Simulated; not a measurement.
## PBE against r2SCAN: CdSe, isotropic strain −0.61 %

Base system: CdSe in the zinc blende structure (space group F-43m, No. 216; a = 6.196 Å).

(Cell as relaxed with PBE.)

Levels (PAW, earlier PAW set): PBE (420 eV, without spin-orbit coupling); r2SCAN (500 eV, scalar-relativistic without spin-orbit coupling).

Each level relaxes its own structure.

```
base                      PBE    r2SCAN
-------------------  --------  --------
volume per atom      29.74 Å³  28.84 Å³
lattice parameter a   6.196 Å   6.133 Å
band gap              0.49 eV   1.03 eV
```

Modification: an isotropic linear strain of −0.61 %; the atoms relax in the strained cell.

```json
[
 {"quantity": "electron mass (principal values)", "PBE": "0.055 mₑ (at Γ)", "r2SCAN": "0.095 mₑ (at Γ)"},
 {"quantity": "band gap", "PBE": "0.53 eV", "r2SCAN": "1.07 eV"}
]
```

PBE's band gap lies 0.54 eV below r2SCAN's. Neither level is exact; r2SCAN is the comparison here, not a measurement.

Masses are band curvatures over ±0.01 Å⁻¹ around the edge. Whether these cells are dynamically stable was not tested.
